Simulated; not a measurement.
A structure of (Al,Y)N alloy cell Al31YN32 (wurtzite start) off equilibrium:

```xyz
64
Lattice="6.3005 0.0000 0.0000 0.0000 10.9134 -0.0008 0.0000 -0.0008 10.0751" Properties=species:S:1:pos:R:3 pbc="T T T"
Al     0.0016     1.7923    -0.0104
Al     0.0335     1.7618     5.0112
Al     3.1487     1.7923    -0.0104
Al     3.1167     1.7618     5.0112
Al     1.5751     4.5620    -0.0028
Al     1.5751     4.4882     5.0064
Al     0.0177     7.2921    -0.0101
Al     0.0114     7.3549     5.0138
Al     4.7254     4.5472     0.0142
Y      4.7254     4.5945     4.9830
Al     3.1326     7.2921    -0.0101
Al     3.1388     7.3549     5.0138
Al     1.5751    10.0032    -0.0208
Al     1.5751    10.0051     5.0356
Al     4.7254     9.9973    -0.0163
Al     4.7254    10.0046     5.0145
Al     1.5751     0.8885     2.5068
Al     1.5751     0.8974     7.5486
Al     4.7254     0.8969     2.5019
Al     4.7254     0.9025     7.5402
Al     3.1087     3.6004     2.4587
Al     3.1402     3.6169     7.6233
Al     1.5751     6.3735     2.5094
Al     1.5751     6.3609     7.5305
Al     0.0415     3.6004     2.4587
Al     0.0100     3.6170     7.6233
Al     4.7254     6.4488     2.4440
Al     4.7254     6.3887     7.6282
Al     3.1417     9.1092     2.5008
Al     3.1519     9.1001     7.5468
Al     6.3090     9.1092     2.5008
Al     6.2989     9.1001     7.5468
N      0.0005     1.7825     1.8843
N      0.0033     1.8136     6.9461
N      3.1498     1.7825     1.8844
N      3.1470     1.8136     6.9461
N      1.5751     4.5723     1.8808
N      1.5751     4.5279     6.9542
N      0.0287     7.3007     1.8850
N     -0.0060     7.2769     6.9432
N      4.7254     4.5591     1.9683
N      4.7254     4.5494     7.2144
N      3.1215     7.3007     1.8850
N      3.1562     7.2769     6.9432
N      1.5751    10.0034     1.8811
N      1.5751     9.9959     6.9493
N      4.7254     9.9945     1.8941
N      4.7254     9.9999     6.9322
N      1.5751     0.8481     4.4147
N      1.5751     0.8987     9.4498
N      4.7254     0.8979     4.4189
N      4.7254     0.8964     9.4486
N      2.9961     3.4915     4.3304
N      3.1402     3.6222     9.5288
N      1.5751     6.3598     4.4433
N      1.5751     6.3701     9.4404
N      0.1542     3.4915     4.3304
N      0.0100     3.6222     9.5288
N      4.7254     6.6705     4.3110
N      4.7254     6.3879     9.5332
N      3.1319     9.1435     4.4130
N      3.1495     9.0990     9.4505
N      6.3188     9.1435     4.4130
N      6.3013     9.0990     9.4505
```

Computed with PBE (plane waves to 420 eV, PAW). No spin–orbit coupling. Its k-point mesh 3×2×2, Fermi–Dirac width 0.01 eV.

What forces act on the atoms (eV/Å, in the order given), and what is the pressure?


```json
[
 {"atom": "Al1", "Fx": "0.012", "Fy": "0.000", "Fz": "-0.098"},
 {"atom": "Al2", "Fx": "-0.076", "Fy": "-0.074", "Fz": "0.037"},
 {"atom": "Al3", "Fx": "-0.012", "Fy": "0.000", "Fz": "-0.098"},
 {"atom": "Al4", "Fx": "0.076", "Fy": "-0.074", "Fz": "0.037"},
 {"atom": "Al5", "Fx": "0.000", "Fy": "-0.019", "Fz": "-0.097"},
 {"atom": "Al6", "Fx": "0.000", "Fy": "0.132", "Fz": "0.105"},
 {"atom": "Al7", "Fx": "0.009", "Fy": "0.004", "Fz": "-0.095"},
 {"atom": "Al8", "Fx": "0.072", "Fy": "-0.002", "Fz": "0.007"},
 {"atom": "Al9", "Fx": "0.000", "Fy": "0.023", "Fz": "-0.197"},
 {"atom": "Y10", "Fx": "0.000", "Fy": "-0.029", "Fz": "0.114"},
 {"atom": "Al11", "Fx": "-0.009", "Fy": "0.004", "Fz": "-0.095"},
 {"atom": "Al12", "Fx": "-0.072", "Fy": "-0.002", "Fz": "0.007"},
 {"atom": "Al13", "Fx": "0.000", "Fy": "-0.010", "Fz": "-0.124"},
 {"atom": "Al14", "Fx": "0.000", "Fy": "-0.008", "Fz": "-0.065"},
 {"atom": "Al15", "Fx": "0.000", "Fy": "0.012", "Fz": "-0.105"},
 {"atom": "Al16", "Fx": "0.000", "Fy": "0.015", "Fz": "-0.041"},
 {"atom": "Al17", "Fx": "0.000", "Fy": "0.018", "Fz": "-0.124"},
 {"atom": "Al18", "Fx": "0.000", "Fy": "0.050", "Fz": "-0.136"},
 {"atom": "Al19", "Fx": "0.000", "Fy": "-0.001", "Fz": "-0.064"},
 {"atom": "Al20", "Fx": "0.000", "Fy": "0.004", "Fz": "-0.150"},
 {"atom": "Al21", "Fx": "0.075", "Fy": "0.019", "Fz": "-0.132"},
 {"atom": "Al22", "Fx": "-0.070", "Fy": "-0.020", "Fz": "-0.051"},
 {"atom": "Al23", "Fx": "0.000", "Fy": "0.002", "Fz": "-0.068"},
 {"atom": "Al24", "Fx": "0.000", "Fy": "0.024", "Fz": "-0.137"},
 {"atom": "Al25", "Fx": "-0.075", "Fy": "0.019", "Fz": "-0.132"},
 {"atom": "Al26", "Fx": "0.070", "Fy": "-0.020", "Fz": "-0.051"},
 {"atom": "Al27", "Fx": "0.000", "Fy": "-0.027", "Fz": "-0.061"},
 {"atom": "Al28", "Fx": "0.000", "Fy": "0.078", "Fz": "-0.054"},
 {"atom": "Al29", "Fx": "0.015", "Fy": "-0.041", "Fz": "-0.092"},
 {"atom": "Al30", "Fx": "0.014", "Fy": "-0.055", "Fz": "-0.136"},
 {"atom": "Al31", "Fx": "-0.015", "Fy": "-0.041", "Fz": "-0.092"},
 {"atom": "Al32", "Fx": "-0.014", "Fy": "-0.055", "Fz": "-0.136"},
 {"atom": "N33", "Fx": "0.023", "Fy": "0.013", "Fz": "0.137"},
 {"atom": "N34", "Fx": "-0.045", "Fy": "0.048", "Fz": "0.020"},
 {"atom": "N35", "Fx": "-0.023", "Fy": "0.013", "Fz": "0.137"},
 {"atom": "N36", "Fx": "0.045", "Fy": "0.048", "Fz": "0.020"},
 {"atom": "N37", "Fx": "0.000", "Fy": "-0.022", "Fz": "0.191"},
 {"atom": "N38", "Fx": "0.000", "Fy": "-0.015", "Fz": "-0.042"},
 {"atom": "N39", "Fx": "0.019", "Fy": "-0.006", "Fz": "0.090"},
 {"atom": "N40", "Fx": "-0.045", "Fy": "-0.050", "Fz": "0.030"},
 {"atom": "N41", "Fx": "0.000", "Fy": "-0.022", "Fz": "0.152"},
 {"atom": "N42", "Fx": "0.000", "Fy": "-0.022", "Fz": "-0.301"},
 {"atom": "N43", "Fx": "-0.019", "Fy": "-0.006", "Fz": "0.090"},
 {"atom": "N44", "Fx": "0.045", "Fy": "-0.050", "Fz": "0.030"},
 {"atom": "N45", "Fx": "0.000", "Fy": "0.010", "Fz": "0.137"},
 {"atom": "N46", "Fx": "0.000", "Fy": "0.023", "Fz": "0.028"},
 {"atom": "N47", "Fx": "0.000", "Fy": "0.026", "Fz": "0.145"},
 {"atom": "N48", "Fx": "0.000", "Fy": "0.000", "Fz": "0.085"},
 {"atom": "N49", "Fx": "0.000", "Fy": "0.057", "Fz": "0.095"},
 {"atom": "N50", "Fx": "0.000", "Fy": "0.022", "Fz": "0.112"},
 {"atom": "N51", "Fx": "0.000", "Fy": "0.099", "Fz": "0.103"},
 {"atom": "N52", "Fx": "0.000", "Fy": "0.053", "Fz": "0.124"},
 {"atom": "N53", "Fx": "0.052", "Fy": "0.134", "Fz": "0.086"},
 {"atom": "N54", "Fx": "-0.062", "Fy": "-0.042", "Fz": "0.035"},
 {"atom": "N55", "Fx": "0.000", "Fy": "-0.095", "Fz": "-0.017"},
 {"atom": "N56", "Fx": "0.000", "Fy": "-0.060", "Fz": "0.103"},
 {"atom": "N57", "Fx": "-0.052", "Fy": "0.134", "Fz": "0.086"},
 {"atom": "N58", "Fx": "0.062", "Fy": "-0.042", "Fz": "0.035"},
 {"atom": "N59", "Fx": "0.000", "Fy": "-0.197", "Fz": "0.093"},
 {"atom": "N60", "Fx": "0.000", "Fy": "0.056", "Fz": "0.045"},
 {"atom": "N61", "Fx": "-0.052", "Fy": "-0.016", "Fz": "0.118"},
 {"atom": "N62", "Fx": "0.012", "Fy": "0.000", "Fz": "0.122"},
 {"atom": "N63", "Fx": "0.052", "Fy": "-0.016", "Fz": "0.118"},
 {"atom": "N64", "Fx": "-0.012", "Fy": "0.000", "Fz": "0.122"}
]
```

Pressure: 0.45 GPa.
